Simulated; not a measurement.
Consider the following.

```yaml
crystal:
  lattice:
    - [4.53414, 0.00000, 0.00000]
    - [2.26707, 3.92668, 0.00000]
    - [2.26707, -1.30889, 3.73057]
  atoms:
    - { symbol: Mg, position: [0.99900, 0.00050, 0.00149] }
    - { symbol: Te, position: [0.50100, 0.24950, 0.74851] }
```

No spin polarisation.

The values are results of an electronic-structure code, PBEsol, PAW, cutoff 420 eV, without spin-orbit coupling, not measurements. Γ-centred 9×9×9 mesh, Fermi–Dirac width 0.05 eV.

**Question.** Predict the gap character.

**Answer.** Direct at Γ.

**Question.** Predict the pressure (mean of the normal stresses, compression positive).

**Answer.** 0.17 GPa.

**Question.** What band gap does the calculation give?

**Answer.** 2.35 eV.

Spin-orbit coupling, missing from the scalar runs, can matter with Te. The cells carry an imposed strain or load. No phonon test of stability was made. The cell was made from MgTe in the zinc blende structure (space group F-43m, No. 216) by this change: biaxial strain −0.42 %, plane normal [111], relaxed out of plane.
